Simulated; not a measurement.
CaF2: holes 1.0×10^21 cm⁻³

Start from CaF$_{2}$ in the fluorite structure (space group Fm-3m, No. 225; a = 5.421 Å).

It is then changed as follows: hole doping at 1.0×10^21 cm⁻³ (0.0398 per cell), with a uniform compensating background at fixed cell and a 300 K Fermi–Dirac width.

Level of theory: PBEsol (plane waves to 420 eV, PAW, without spin-orbit coupling). Γ-centred 19×19×19 mesh, Fermi–Dirac width 0.0259 eV.

- Gap between the host's bands = 7.33 eV (base 7.25 eV)
- Gap character = indirect, X → Γ (base indirect, X → Γ)
- Valley order (the lowest conduction-band minima on the path, energy above the VBM, named in the base's zone) = Γ 7.33 eV; X along ⟨100⟩ 8.17 eV (base Γ 7.25 eV; X along ⟨100⟩ 8.09 eV)
- Fermi level relative to the doped band's edge (positive inside the band; to 0.05 eV) = +0.05 eV

Cost of the whole job for the changed cell (relaxation, final SCF and bands): around 15 core-seconds (rough).

Charged cell with a jellium background: band edges are those of the host's band count, energies are not comparable with the neutral cell, and many-body gap narrowing is missing. The run is without spin polarisation and its three-atom cell keeps the holes delocalised, whereas holes in real CaF$_{2}$ self-trap on pairs of fluorines (V$_{K}$ centres), so this metallic state is hypothetical. Whether these cells are dynamically stable was not tested.

The program is a code for electronic structure.
